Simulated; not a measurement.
AlSb under load (space group Imm2), the program with r2SCAN with spin-orbit coupling, rigid bands. Condition of this run: uniaxial stress along [110] of 1 GPa (compression positive) (the target of the relaxation). Band gap 1.23 eV, N_c = 2.91e19 cm⁻³ and N_v = 5.44e18 cm⁻³ at 300 K, conductivity masses along y (a = (-0.02, 3.07, 3.10) Å; b = (3.07, -0.02, 3.10) Å; c = (3.05, 3.05, 0.00) Å) of 0.418 mₑ (electrons) and 0.310 mₑ (holes). Take k_BT = 0.02585 eV.

Question: Find the intrinsic carrier density and the intrinsic Fermi level.

Answer: n_i = √(N_c N_v) exp(−E_g/2k_BT) = 1.26e19 × exp(−23.79) = 5.9e8 cm⁻³. The level lies (k_BT/2) ln(N_v/N_c) = -22 meV from mid-gap (positive towards the conduction band). Each 0.1 eV added to the gap lowers n_i by a factor of 6.9.

Question: What built-in voltage has an abrupt junction with N_A = 1e17 and N_D = 1e17 cm⁻³, all dopants ionised?

Answer: V_bi = E_g/e − (k_BT/e) ln(N_c N_v/(N_A N_D)) = 1.23 − 0.02585 × 9.67 = 0.98 V, for the computed gap.

Question: What thermal injection velocity √(2k_BT/πm) limits a ballistic channel along the direction named?

Answer: 8.32e6 cm/s for electrons and 9.66e6 cm/s for holes, a ratio of √(m_h/m_e) = 0.861, for dilute carriers.

Rigid bands with the computed gap; masses take one relaxation time for all states.
